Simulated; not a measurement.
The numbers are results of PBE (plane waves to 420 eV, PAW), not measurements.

Planar average of the electrostatic potential across the slab, in eV from the Fermi level, for a 2x2 cell of the 1x1 (100) surface of rock-salt TiC (cut with top plane C + Ti), relaxed from a rattled start:

(z (Å), V (eV)): (5.10, 4.45); (5.38, 4.45); (5.67, 4.45); (5.95, 4.45); (6.23, 4.44); (6.52, 4.43); (6.80, 4.42); (7.08, 4.38); (7.37, 4.30); (7.65, 4.13); (7.93, 3.77); (8.22, 3.00); (8.50, 1.35); (8.78, -2.59); (9.07, -9.87); (9.35, -15.97); (9.63, -16.15); (9.92, -11.10); (10.20, -5.19); (10.48, -1.31); (10.77, -1.41); (11.05, -5.94); (11.33, -13.03); (11.62, -17.41); (11.90, -15.37); (12.18, -8.83); (12.47, -2.93); (12.75, -0.69); (13.03, -2.92); (13.32, -8.80); (13.60, -15.35); (13.88, -17.41); (14.17, -13.05); (14.45, -5.96); (14.73, -1.42); (15.02, -1.30); (15.30, -5.16); (15.58, -11.06); (15.87, -16.13); (16.15, -15.99); (16.43, -9.92); (16.72, -2.62); (17.00, 1.34); (17.28, 2.99); (17.57, 3.76); (17.85, 4.13); (18.13, 4.30); (18.42, 4.38); (18.70, 4.42); (18.98, 4.43); (19.27, 4.44); (19.55, 4.45); (19.83, 4.45); (20.12, 4.45); (20.40, 4.45)

Model: 32-atom slab, 6.6 Å thick at the start (thin: gaps and levels are the slab's own), 5x5x1 mesh, Fermi-Dirac 0.1 eV, dipole correction, 16 atoms held, the rest relaxed; no spin, no spin-orbit, no U.

The vacuum level lies 4.45 eV above the Fermi level over the top face and 4.45 eV above it under the bottom face.
